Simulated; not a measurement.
Results of LDA (PAW) for SrO2 (I4/mmm, No. 139; structure not from a measured cell).

Run with plane-wave cutoff 520 eV, 14×14×14 k mesh, Fermi–Dirac smearing 0.01 eV, scalar-relativistic PAW data made under PBE.

Cell (relaxed at this level):

```xyz
3
Lattice="-1.7377 1.7377 3.2304 1.7377 -1.7377 3.2304 1.7377 1.7377 -3.2304" Properties=species:S:1:pos:R:3 pbc="T T T"
Sr     0.0000     0.0000     0.0000
O      0.0000     0.0000     2.5017
O      0.0000     0.0000     3.9591
```

What does this level give for the band gap, Γ–Γ gap and bulk modulus B0?


- band gap = 2.53 eV (on the SCF k mesh)
- Γ–Γ gap = 5.12 eV
- bulk modulus B0 = 100 GPa

Note: the relaxation could not lower the start's symmetry, so the cell can be a saddle point above a distorted one; the bulk modulus is −V dP/dV from two relaxed cells at ±2 % in volume.

Spin–orbit coupling is not included.

Computed values are for the static lattice.

Computing time: very roughly 70 core-seconds.
